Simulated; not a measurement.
```
CELL_PARAMETERS angstrom
      0.00000     2.77788     2.77788
      2.77788     0.00000     2.77788
      2.77788     2.77788     0.00000
ATOMIC_POSITIONS crystal
  Ge 0.50000 0.50000 0.50000
  Ge 0.75000 0.75000 0.75000
```

**Question.** This is diamond-structure germanium under a hydrostatic pressure of 5 GPa, relaxed with PBEsol. Does r2SCAN give it a band gap on this cell, and about how large?

**Answer.** Yes, about 0.66 eV on the k mesh, so it isn't safe to treat it as a metal.

Spin-orbit coupling is left out.
